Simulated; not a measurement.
Consider AlAs in the zinc blende structure (space group F-43m, No. 216; a = 5.7284 Å). Axes: x, y, z lie along the cube axes.

Computed with PBE, no spin-orbit coupling.

Free-standing slabs (2 atom(s) a layer) normal to [110] with 15 Å of vacuum; in-plane cell held at bulk.

One change was made to it. Results:

The gap character comes out as indirect, Γ → Γ–X (90 % along); the band gap goes up by 0.434 eV, from 1.50 eV to 1.94 eV.

### Question
What was done to the base?
A) 1 layer
B) 5 layers
C) 2 layers

### Answer
C, 2 layers. For comparison, the band gap in the other runs: 1 layer gives 0.11 eV; 5 layers gives 0.82 eV.

Stability against distortions was not tested. The zero or small gap of AlAs can change with the level of theory. k-point labels follow each cell's own Brillouin zone.
